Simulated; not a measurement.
GeTe (Fm-3m, No. 225, 2 atoms in the cell; start mp-2612)

Computed with PBE0 (PAW).

Run with plane-wave cutoff 460 eV, 8×8×8 k mesh, Fermi–Dirac smearing 0.01 eV, scalar-relativistic PAW data made under PBE.

Cell (relaxed with PBEsol):

```
GeTe
1.0
    0.00000     2.95270     2.95270
    2.95270     0.00000     2.95270
    2.95270     2.95270     0.00000
Ge Te
1 1
Direct
  0.00000   0.00000   0.00000
  0.50000   0.50000   0.50000
```

* **band gap**: 0.79 eV (on the SCF k mesh)
* **direct gap at Γ**: 7.13 eV

Note: cell and atoms aren't relaxed at this level (pressure 1.9 GPa).

Spin–orbit coupling is not included; with these elements it can move the gap by several tenths of an eV or more.

Static lattice: no zero-point or thermal effects.

It cost around 3.0 core-minutes (rough) of CPU time.

A start named mp-… is a Materials Project structure, which need not be a measured phase.

The program is a first-principles code.
